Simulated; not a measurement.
Nb vacancy + N interstitial in bcc Nb. These are PBE, PAW (plane waves to 420 eV) values and carry that method's errors.

The input as run:

Input:
```yaml
crystal:
  lattice:
    - [9.93269109, 0.0, 0.0]
    - [0.0, 9.93269109, 0.0]
    - [0.0, 0.0, 9.93269109]
  atoms:
    - { symbol: Nb, position: [0.1666666667, 0.1666666667, 0.1666666667] }
    - { symbol: Nb, position: [0.0, 0.0, 0.3333333333] }
    - { symbol: Nb, position: [0.1666666667, 0.1666666667, 0.5] }
    - { symbol: Nb, position: [0.0, 0.0, 0.6666666667] }
    - { symbol: Nb, position: [0.1666666667, 0.1666666667, 0.8333333333] }
    - { symbol: Nb, position: [0.0, 0.3333333333, 0.0] }
    - { symbol: Nb, position: [0.1666666667, 0.5, 0.1666666667] }
    - { symbol: Nb, position: [0.0, 0.3333333333, 0.3333333333] }
    - { symbol: Nb, position: [0.1666666667, 0.5, 0.5] }
    - { symbol: Nb, position: [0.0, 0.3333333333, 0.6666666667] }
    - { symbol: Nb, position: [0.1666666667, 0.5, 0.8333333333] }
    - { symbol: Nb, position: [0.0, 0.6666666667, 0.0] }
    - { symbol: Nb, position: [0.1666666667, 0.8333333333, 0.1666666667] }
    - { symbol: Nb, position: [0.0, 0.6666666667, 0.3333333333] }
    - { symbol: Nb, position: [0.1666666667, 0.8333333333, 0.5] }
    - { symbol: Nb, position: [0.0, 0.6666666667, 0.6666666667] }
    - { symbol: Nb, position: [0.1666666667, 0.8333333333, 0.8333333333] }
    - { symbol: Nb, position: [0.3333333333, 0.0, 0.0] }
    - { symbol: Nb, position: [0.5, 0.1666666667, 0.1666666667] }
    - { symbol: Nb, position: [0.3333333333, 0.0, 0.3333333333] }
    - { symbol: Nb, position: [0.5, 0.1666666667, 0.5] }
    - { symbol: Nb, position: [0.3333333333, 0.0, 0.6666666667] }
    - { symbol: Nb, position: [0.5, 0.1666666667, 0.8333333333] }
    - { symbol: Nb, position: [0.3333333333, 0.3333333333, 0.0] }
    - { symbol: Nb, position: [0.5, 0.5, 0.1666666667] }
    - { symbol: Nb, position: [0.3333333333, 0.3333333333, 0.3333333333] }
    - { symbol: Nb, position: [0.5, 0.5, 0.5] }
    - { symbol: Nb, position: [0.3333333333, 0.3333333333, 0.6666666667] }
    - { symbol: Nb, position: [0.5, 0.5, 0.8333333333] }
    - { symbol: Nb, position: [0.3333333333, 0.6666666667, 0.0] }
    - { symbol: Nb, position: [0.5, 0.8333333333, 0.1666666667] }
    - { symbol: Nb, position: [0.3333333333, 0.6666666667, 0.3333333333] }
    - { symbol: Nb, position: [0.5, 0.8333333333, 0.5] }
    - { symbol: Nb, position: [0.3333333333, 0.6666666667, 0.6666666667] }
    - { symbol: Nb, position: [0.5, 0.8333333333, 0.8333333333] }
    - { symbol: Nb, position: [0.6666666667, 0.0, 0.0] }
    - { symbol: Nb, position: [0.8333333333, 0.1666666667, 0.1666666667] }
    - { symbol: Nb, position: [0.6666666667, 0.0, 0.3333333333] }
    - { symbol: Nb, position: [0.8333333333, 0.1666666667, 0.5] }
    - { symbol: Nb, position: [0.6666666667, 0.0, 0.6666666667] }
    - { symbol: Nb, position: [0.8333333333, 0.1666666667, 0.8333333333] }
    - { symbol: Nb, position: [0.6666666667, 0.3333333333, 0.0] }
    - { symbol: Nb, position: [0.8333333333, 0.5, 0.1666666667] }
    - { symbol: Nb, position: [0.6666666667, 0.3333333333, 0.3333333333] }
    - { symbol: Nb, position: [0.8333333333, 0.5, 0.5] }
    - { symbol: Nb, position: [0.6666666667, 0.3333333333, 0.6666666667] }
    - { symbol: Nb, position: [0.8333333333, 0.5, 0.8333333333] }
    - { symbol: Nb, position: [0.6666666667, 0.6666666667, 0.0] }
    - { symbol: Nb, position: [0.8333333333, 0.8333333333, 0.1666666667] }
    - { symbol: Nb, position: [0.6666666667, 0.6666666667, 0.3333333333] }
    - { symbol: Nb, position: [0.8333333333, 0.8333333333, 0.5] }
    - { symbol: Nb, position: [0.6666666667, 0.6666666667, 0.6666666667] }
    - { symbol: Nb, position: [0.8333333333, 0.8333333333, 0.8333333333] }
    - { symbol: N, position: [0.125, 0.0, 0.0] }
  host:
    repeats: [3, 3, 3]
    atoms:
      - { symbol: Nb, position: [0.0, 0.0, 0.0] }
      - { symbol: Nb, position: [0.5, 0.5, 0.5] }
basis:
  ecutwfc: 420
  ecutrho_ratio: 4
  xc_grid: 2
kpoints:
  mp_grid: { grid: [4, 4, 4], shift: [0.5, 0.5, 0.5] }
hamiltonian:
  xc: pbe
  dispersion: none
  pseudopotentials: { kind: paw }
scf:
  n_extra_bands: 79
  occupations: { method: fermi_dirac, width: 0.05 }
relax:
  f_tol: 0.02
  max_steps: 90
checkpoint:
  write: qp0m0.run
  write_every: 1000
output:
  forces: true
```

Output (later SCF tables left out, long numbers rounded):

```
Relaxation: its limit of steps is 90 (relax.max_steps)
WARN dft: RAYON_NUM_THREADS=4 ignored (pool sized by the plan → 4); use --threads N
Pseudopotentials: kind: paw
Pseudopotential: Nb, paw, valence charge 13
Pseudopotential: N, paw, valence charge 5
Functional definition: PBE
Crystal: 54 atoms, lattice volume = 979.943 Å³
Basis set: ecut = 420 eV, 19213 PW (Γ), exchange–correlation on 144×144×144 points (8 copies of the dense FFT grid, shifted against one another)
Bands: 426, of which v1, the nominal top of the filled ones, is band 347 counted from 1 (346 counted from 0)
Symmetry: 8 space group operations
Space group: P4mm (ITA 99), of the structure as read, at distance tolerance 9.9e-5 Å
k-points: 6 of 64 (time reversal used)
Initial density: superposition of atomic densities (neutral atoms: chi_scale 0, normalization atom), corrected by the library's trained network
Initial wavefunctions: pseudopotential atomic-orbital guess
Eigensolver: davidson
Functional: x = pbe(κ = 0.804, μ = 0.219515), c = pbe(β = 0.066725)
SCF iter   1: F=—  HF=-241653.941686 eV  |F-HF|=—  |Δ(HF+E_count)|=         —  Δρ=4.25e-3  dr2=2.63e-1  ethr=1.77e-3  ⟨swp⟩=6.8  Hψ=10248  notcnv=0  defer=103
all-band conjugate gradients solve this SCF's bands in a leaner and slower form, since memory is short
preconditioner: auto → Kerker (q_TF=auto, 2.576 Å⁻¹)
SCF iter   2: F=—  HF=-241653.908198 eV  |F-HF|=—  |Δ(HF+E_count)|=   3.35e-2  Δρ=2.44e-3  dr2=7.36e-2  ethr=3.79e-5  ⟨swp⟩=1.3  Hψ=2942  notcnv=0  defer=200
SCF iter   3: F=—  HF=-241653.899620 eV  |F-HF|=—  |Δ(HF+E_count)|=   8.58e-3  Δρ=3.59e-4  dr2=1.12e-3  ethr=1.06e-5  ⟨swp⟩=2.0  Hψ=3099  notcnv=0  defer=200
SCF iter   4: F=—  HF=-241653.901349 eV  |F-HF|=—  |Δ(HF+E_count)|=   1.73e-3  Δρ=9.93e-5  dr2=8.30e-5  ethr=1.62e-7  ⟨swp⟩=2.0  Hψ=3108  notcnv=0  defer=200
iter 5 did not close the SCF: its close was put off for the readings that it lacked (scf_convergence_deferred on its scf_iter line)
SCF iter   5: F=-241653.901351 eV  HF=-241653.901353 eV  |F-HF|=1.39e-6  |Δ(HF+E_count)|=   3.92e-6  Δρ=2.23e-5  dr2=6.56e-6  ethr=1.20e-8  ⟨swp⟩=2.0  Hψ=3105  notcnv=0  defer=200
SCF iter   6: F=-241653.901353 eV  HF=-241653.901354 eV  |F-HF|=1.35e-7  |Δ(HF+E_count)|=   1.02e-6  Δρ=6.61e-6  dr2=8.45e-7  ethr=9.45e-10  ⟨swp⟩=2.0  Hψ=5730  notcnv=0
SCF 1 converged in 6 iterations: F = -241653.901353 eV  dr2 = 8.45e-7
relax step   1: F+E_penalty+E_count = -241653.90135350 eV  Δ(F+E_penalty+E_count) = +0.000e0 eV  max|allowed force component| = 1.212e0 eV/Å  Δτ_max = 0.0000 Å  (6 SCF iters, dr2 threshold 1.00e-5 eV, accepted)
concurrent solve slots capped 4 → 3: at 4 slots the entry's largest phase would hold 9.14 GiB against the 8.91 GiB of host memory that it is priced against …
all-band conjugate gradients solve this SCF's bands
relax step   2: F+E_penalty+E_count = -241654.84062136 eV  Δ(F+E_penalty+E_count) = -9.393e-1 eV  max|allowed force component| = 9.596e-1 eV/Å  Δτ_max = 0.1948 Å  (6 SCF iters, dr2 threshold 9.18e-5 eV, accepted)
concurrent solve slots capped 4 → 3: at 4 slots the entry's largest phase would hold 9.14 GiB against the 8.91 GiB of host memory that it is priced against …
relax step   3: F+E_penalty+E_count = -241655.15353959 eV  Δ(F+E_penalty+E_count) = -3.129e-1 eV  max|allowed force component| = 3.773e-1 eV/Å  Δτ_max = 0.1936 Å  (6 SCF iters, dr2 threshold 5.76e-5 eV, accepted)
concurrent solve slots capped 4 → 3: at 4 slots the entry's largest phase would hold 9.14 GiB against the 8.91 GiB of host memory that it is priced against …
relax step   4: F+E_penalty+E_count = -241655.25248506 eV  Δ(F+E_penalty+E_count) = -9.895e-2 eV  max|allowed force component| = 1.536e-1 eV/Å  Δτ_max = 0.2000 Å  (6 SCF iters, dr2 threshold 2.20e-5 eV, accepted)
concurrent solve slots capped 4 → 3: at 4 slots the entry's largest phase would hold 9.14 GiB against the 8.91 GiB of host memory that it is priced against …
relax step   5: F+E_penalty+E_count = -241655.26588507 eV  Δ(F+E_penalty+E_count) = -1.340e-2 eV  max|allowed force component| = 6.010e-2 eV/Å  Δτ_max = 0.0526 Å  (6 SCF iters, dr2 threshold 3.65e-6 eV, accepted)
concurrent solve slots capped 4 → 3: at 4 slots the entry's largest phase would hold 9.14 GiB against the 8.91 GiB of host memory that it is priced against …
relax step   6: F+E_penalty+E_count = -241655.27127409 eV  Δ(F+E_penalty+E_count) = -5.389e-3 eV  max|allowed force component| = 3.758e-2 eV/Å  Δτ_max = 0.0085 Å  (6 SCF iters, dr2 threshold 5.53e-7 eV, accepted)
concurrent solve slots capped 4 → 3: at 4 slots the entry's largest phase would hold 9.14 GiB against the 8.91 GiB of host memory that it is priced against …
relax step   7: F+E_penalty+E_count = -241655.27171479 eV  Δ(F+E_penalty+E_count) = -4.407e-4 eV  max|allowed force component| = 3.039e-2 eV/Å  Δτ_max = 0.0053 Å  (6 SCF iters, accepted)
concurrent solve slots capped 4 → 3: at 4 slots the entry's largest phase would hold 9.14 GiB against the 8.91 GiB of host memory that it is priced against …
relax step   8: F+E_penalty+E_count = -241655.27183317 eV  Δ(F+E_penalty+E_count) = -1.184e-4 eV  max|allowed force component| = 3.909e-3 eV/Å  Δτ_max = 0.0019 Å  (6 SCF iters, accepted)
the relaxation is at rest under the 8 symmetry operations that the run kept from its start: a minimum is not shown …
SCF converged after 6 iterations
Free energy (F): -241655.271833 eV
Harris-Foulkes:  -241655.271833 eV  (|F-HF|=4.95e-10)
Internal energy: -241654.654337 eV  (E = F + TS)
E sigma→0 (E₀):  -241654.963085 eV
Entropy (-TS):   -0.617496 eV (-11.435 meV/atom)
Fermi energy:    17.373520 eV
--- Per-component energies (eV) ---
  E_band       = -3850.546045
  E_kinetic    = 21055.033809
  E_local      = -38135.524610  (includes V_loc(G=0)·N_el)
  E_nonlocal   = 6399.631469
  E_hartree    = 11960.425179
  E_xc         = -9366.195693
  E_vxc        = -11366.155517  (∫ρ·V_xc dr)
  E_paw        = -163017.405655  (= ΣΔE_a)
  E_vpaw       = -5724.381094  (= ΣTr[D̂ρ^β])
  E_aug_tail   = 0.000434  (compensation charges beyond the density's cutoff)
  E_ewald      = -70550.619271
  E_smearing   = -0.617496  (= −TS)
  E_closure    = -0.000000  (closes the sum)
  Σ components = -241655.271833   (vs F -241655.271833, Δ=0.00e0)
  [band-id]    e_kinetic+e_local+e_nonlocal+2·e_hartree+e_vxc+e_vpaw+e_augmentation_tail = -3850.545150   (vs E_band -3850.546045, Δ=8.94e-4)
--- Forces (eV/Å), atoms counted from 1 ---
  atom   1  Nb     0.00148210    -0.00056206    -0.00056206
  atom   2  Nb    -0.00045182    -0.00000000    -0.00052003
  atom   3  Nb     0.00040097    -0.00123317     0.00000000
  atom   4  Nb    -0.00045182    -0.00000000     0.00052003
  atom   5  Nb     0.00148210    -0.00056206     0.00056206
  atom   6  Nb    -0.00045182    -0.00052003     0.00000000
  atom   7  Nb     0.00040097     0.00000000    -0.00123317
  atom   8  Nb    -0.00015496    -0.00053212    -0.00053212
  atom   9  Nb     0.00061581    -0.00000000     0.00000000
  atom  10  Nb    -0.00015496    -0.00053212     0.00053212
  atom  11  Nb     0.00040097     0.00000000     0.00123317
  atom  12  Nb    -0.00045182     0.00052003     0.00000000
  atom  13  Nb     0.00148210     0.00056206    -0.00056206
  atom  14  Nb    -0.00015496     0.00053212    -0.00053212
  atom  15  Nb     0.00040097     0.00123317     0.00000000
  atom  16  Nb    -0.00015496     0.00053212     0.00053212
  atom  17  Nb     0.00148210     0.00056206     0.00056206
  atom  18  Nb     0.00369992    -0.00000000     0.00000000
  atom  19  Nb     0.00073749    -0.00068042    -0.00068042
  atom  20  Nb     0.00014177     0.00000000    -0.00085534
  atom  21  Nb     0.00018051    -0.00040592     0.00000000
  atom  22  Nb     0.00014177    -0.00000000     0.00085534
  atom  23  Nb     0.00073749    -0.00068042     0.00068042
  atom  24  Nb     0.00014177    -0.00085534     0.00000000
  atom  25  Nb     0.00018051    -0.00000000    -0.00040592
  atom  26  Nb     0.00077671    -0.00059952    -0.00059952
  atom  27  Nb    -0.00014813    -0.00000000     0.00000000
  atom  28  Nb     0.00077671    -0.00059952     0.00059952
  atom  29  Nb     0.00018051    -0.00000000     0.00040592
  atom  30  Nb     0.00014177     0.00085534     0.00000000
  atom  31  Nb     0.00073749     0.00068042    -0.00068042
  atom  32  Nb     0.00077671     0.00059952    -0.00059952
  atom  33  Nb     0.00018051     0.00040592     0.00000000
  atom  34  Nb     0.00077671     0.00059952     0.00059952
  atom  35  Nb     0.00073749     0.00068042     0.00068042
  atom  36  Nb    -0.00185869     0.00000000     0.00000000
  atom  37  Nb    -0.00074659     0.00004534     0.00004534
  atom  38  Nb     0.00019631    -0.00000000    -0.00009671
  atom  39  Nb    -0.00103280    -0.00058805     0.00000000
  atom  40  Nb     0.00019631    -0.00000000     0.00009671
  atom  41  Nb    -0.00074659     0.00004534    -0.00004534
  atom  42  Nb     0.00019631    -0.00009671     0.00000000
  atom  43  Nb    -0.00103280     0.00000000    -0.00058805
  atom  44  Nb    -0.00104343    -0.00083610    -0.00083610
  atom  45  Nb    -0.00035054    -0.00000000     0.00000000
  atom  46  Nb    -0.00104343    -0.00083610     0.00083610
  atom  47  Nb    -0.00103280     0.00000000     0.00058805
  atom  48  Nb     0.00019631     0.00009671     0.00000000
  atom  49  Nb    -0.00074659    -0.00004534     0.00004534
  atom  50  Nb    -0.00104343     0.00083610    -0.00083610
  atom  51  Nb    -0.00103280     0.00058805    -0.00000000
  atom  52  Nb    -0.00104343     0.00083610     0.00083610
  atom  53  Nb    -0.00074659    -0.00004534    -0.00004534
  atom  54  N     -0.00390905     0.00000000     0.00000000
  max |Σ_I F_I| component: 5.61e-6 eV/Å
--- Band table ---
  band table: none
--- Relaxed structure (8 steps of the walk, 8 accepted, 0 SCFs on fresh bases) ---
  F+E_penalty+E_count = -241655.27183317 eV   max|allowed force component| = 3.909e-3 eV/Å
  atoms:
    - { symbol: Nb, position: [0.163071, 0.151340, 0.151340] }
    - { symbol: Nb, position: [0.001173, -7.608e-20, 0.339633] }
    - { symbol: Nb, position: [0.164495, 0.168633, 0.5] }
    - { symbol: Nb, position: [0.001173, -7.608e-20, 0.660367] }
    - { symbol: Nb, position: [0.163071, 0.151340, 0.848660] }
    - { symbol: Nb, position: [0.001173, 0.339633, 4.65172e-20] }
    - { symbol: Nb, position: [0.164495, 0.5, 0.168633] }
    - { symbol: Nb, position: [-0.007506, 0.331891, 0.331891] }
    - { symbol: Nb, position: [0.154858, 0.5, 0.5] }
    - { symbol: Nb, position: [-0.007506, 0.331891, 0.668109] }
    - { symbol: Nb, position: [0.164495, 0.5, 0.831367] }
    - { symbol: Nb, position: [0.001173, 0.660367, 4.65172e-20] }
    - { symbol: Nb, position: [0.163071, 0.848660, 0.151340] }
    - { symbol: Nb, position: [-0.007506, 0.668109, 0.331891] }
    - { symbol: Nb, position: [0.164495, 0.831367, 0.5] }
    - { symbol: Nb, position: [-0.007506, 0.668109, 0.668109] }
    - { symbol: Nb, position: [0.163071, 0.848660, 0.848660] }
    - { symbol: Nb, position: [0.377439, -7.608e-20, 4.65172e-20] }
    - { symbol: Nb, position: [0.507263, 0.170836, 0.170836] }
    - { symbol: Nb, position: [0.334400, -7.608e-20, 0.333364] }
    - { symbol: Nb, position: [0.495515, 0.166768, 0.5] }
    - { symbol: Nb, position: [0.334400, -7.608e-20, 0.666636] }
    - { symbol: Nb, position: [0.507263, 0.170836, 0.829164] }
    - { symbol: Nb, position: [0.334400, 0.333364, 4.65172e-20] }
    - { symbol: Nb, position: [0.495515, 0.5, 0.166768] }
    - { symbol: Nb, position: [0.325823, 0.333804, 0.333804] }
    - { symbol: Nb, position: [0.489630, 0.5, 0.5] }
    - { symbol: Nb, position: [0.325823, 0.333804, 0.666196] }
    - { symbol: Nb, position: [0.495515, 0.5, 0.833232] }
    - { symbol: Nb, position: [0.334400, 0.666636, 4.65172e-20] }
    - { symbol: Nb, position: [0.507263, 0.829164, 0.170836] }
    - { symbol: Nb, position: [0.325823, 0.666196, 0.333804] }
    - { symbol: Nb, position: [0.495515, 0.833232, 0.5] }
    - { symbol: Nb, position: [0.325823, 0.666196, 0.666196] }
    - { symbol: Nb, position: [0.507263, 0.829164, 0.829164] }
    - { symbol: Nb, position: [0.677485, -7.608e-20, 4.65172e-20] }
    - { symbol: Nb, position: [0.841470, 0.165196, 0.165196] }
    - { symbol: Nb, position: [0.670185, -7.608e-20, 0.332772] }
    - { symbol: Nb, position: [0.828077, 0.167584, 0.5] }
    - { symbol: Nb, position: [0.670185, -7.608e-20, 0.667228] }
    - { symbol: Nb, position: [0.841470, 0.165196, 0.834804] }
    - { symbol: Nb, position: [0.670185, 0.332772, 4.65172e-20] }
    - { symbol: Nb, position: [0.828077, 0.5, 0.167584] }
    - { symbol: Nb, position: [0.660837, 0.333755, 0.333755] }
    - { symbol: Nb, position: [0.823402, 0.5, 0.5] }
    - { symbol: Nb, position: [0.660837, 0.333755, 0.666245] }
    - { symbol: Nb, position: [0.828077, 0.5, 0.832416] }
    - { symbol: Nb, position: [0.670185, 0.667228, 4.65172e-20] }
    - { symbol: Nb, position: [0.841470, 0.834804, 0.165196] }
    - { symbol: Nb, position: [0.660837, 0.666245, 0.333755] }
    - { symbol: Nb, position: [0.828077, 0.832416, 0.5] }
    - { symbol: Nb, position: [0.660837, 0.666245, 0.666245] }
    - { symbol: Nb, position: [0.841470, 0.834804, 0.834804] }
    - { symbol: N, position: [0.162969, -7.608e-20, 4.65172e-20] }
```
